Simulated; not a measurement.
Base system: AlAs in the zinc blende structure (space group F-43m, No. 216; a = 5.6780 Å).

Method: r2SCAN, PAW, 500 eV (no SOC).

Base values:

| Property | Result |
|---|---|
| Gap between the host's bands | 1.82 eV |
| Gap character | indirect, Γ → X |

It is then changed as follows: electron doping at 7.0×10^21 cm⁻³ (0.320 per cell), with a uniform compensating background at fixed cell and a 300 K Fermi–Dirac width.

Q: How does this affect the Fermi level from band edge?

A: The Fermi level relative to the doped band's edge (positive inside the band; to 0.05 eV) comes out as +1.10 eV.

Q: Predict the new gap between the host's bands.

A: The gap between the host's bands shrinks by 0.11 eV, from 1.82 eV to 1.71 eV.

Q: Predict the new gap character.

A: The gap character stays indirect, Γ → X.

Carriers are added with a uniform compensating background; total energy and stress of such cells depend on the potential's zero and are not compared; many-body gap narrowing is missing at this level. Stability against distortions was not tested.
